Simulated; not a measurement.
Defect migration in rutile TiO2: interstitial Na, charge state +1. The step: Na moves directly to another site, while atoms of the host shift too (at least one Ti by about 0.28 Å); the atom moves 1.30 Å along (0.00, 0.00, -0.44) of the unit cell; the moving atom starts with neighbours 2 O at 2.00, 2 O at 2.17, 2 O at 2.25 Å and ends with 2 O at 2.00, 2 O at 2.18, 2 O at 2.24 Å. DFT values are from the program (plane-wave PAW, 420 eV unless said) in a cell of 72 host sites, spin-restricted, static, with no finite-size correction. The charge state is imposed; whether it is stable for some Fermi level was not computed. Sites that were not tried may lie lower. The start lies 0.13 eV above the lowest site run (PBE). For the PBE band: the saddle point's order was not checked, and it lies on a symmetry element of the cell, where a band can be held.

| Level | Forward barrier (eV) | Cost of the band or of the saddle's single point |
|---|---|---|
| CHGNet universal potential (has no charge state), its own band | 0.02 | - |
| PBE, one k-point at (0.250, 0.250, 0.250), band relaxed | 0.07 | around 40 core-minutes (rough) |
| PBE, a 2×2×2 k-point mesh shifted by half a step, same geometries | 0.08 | very roughly 110 core-seconds |
| r2SCAN at 500 eV, one k-point at (0.250, 0.250, 0.250), same geometries | … | very roughly 70 core-seconds |

**Question.** Complete the blanks.

**Answer.** 
- r2SCAN at 500 eV, one k-point at (0.250, 0.250, 0.250), same geometries, Forward barrier (eV): 0.11

The program is a first-principles code.
